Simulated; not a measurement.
Base system: Ta in the bcc (W type) structure (space group Im-3m, No. 229; a = 3.3206 Å; relaxed with 0.1 eV smearing). Axes: x, y, z lie along the cube axes.

Structures relaxed with PBE/PAW, no spin-orbit coupling, earlier PAW set.

Base:

Simulated powder pattern, Cu Kα1, λ = 1.54056 Å (kinematic, ideal powder, no thermal factors, no anomalous dispersion; the 14 strongest lines at most, above 2 %, up to 2θ = 90°):

```
2θ (°)  I/Imax (%)    hkl
------  ----------  -----
38.30          100  (110)
55.28           18  (200)
69.25           37  (211)
82.01           12  (220)
```

After one change:

Simulated powder pattern, Cu Kα1, λ = 1.54056 Å (kinematic, ideal powder, no thermal factors, no anomalous dispersion; the 14 strongest lines at most, above 2 %, up to 2θ = 90°):

```
2θ (°)  I/Imax (%)
------  ----------
38.27          100
38.40           99
55.33           35
69.10           18
69.36           36
69.45           18
81.93           12
82.26           12
```

### Question
Name the change that was made.
A) biaxial strain −0.25 %, plane normal [111], relaxed out of plane
B) uniaxial stress, 2 GPa compression along x
C) biaxial strain +1.32 %, plane normal [001], relaxed out of plane
D) biaxial strain −1.24 %, plane normal [001], relaxed out of plane

### Answer
A, biaxial strain −0.25 %, plane normal [111], relaxed out of plane. Its volume per atom is 18.26 Å³ against 18.31 Å³, and its space group is R-3m (No. 166).

Stability under load was not tested beyond the relaxation. All final runs are without spin polarisation.
